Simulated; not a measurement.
**Ta on a Ni site (surface) in a 3x3 cell of the 1x1 (111) surface of fcc Ni, ferromagnetic**

Calculation: PBE (plane waves to 420 eV, PAW).

Slab: 36 atoms, 6.0 Å thick at the start (thin: gaps and levels are the slab's own); k 5x5x1, smearing 0.1 eV, dipole-corrected; 9 atoms held, the rest relaxed; start symmetry kept, larger cells not searched; spin-polarised, no spin-orbit, no U.

```
Item                                                                                    Value
----------------------------------------------------------------------------------  ---------
formation energy against fcc Ni, ferromagnetic, bcc Ta                               -0.70 eV
work function of the top face                                                         4.99 eV
change of the work function                                                         -0.091 eV
change of the step from the bottom to the top vacuum level, against the clean slab  -0.085 eV
energy released by relaxation                                                        0.090 eV
magnetic moment of the cell                                                          19.83 μB
largest move of a host atom                                                            0.11 Å
```
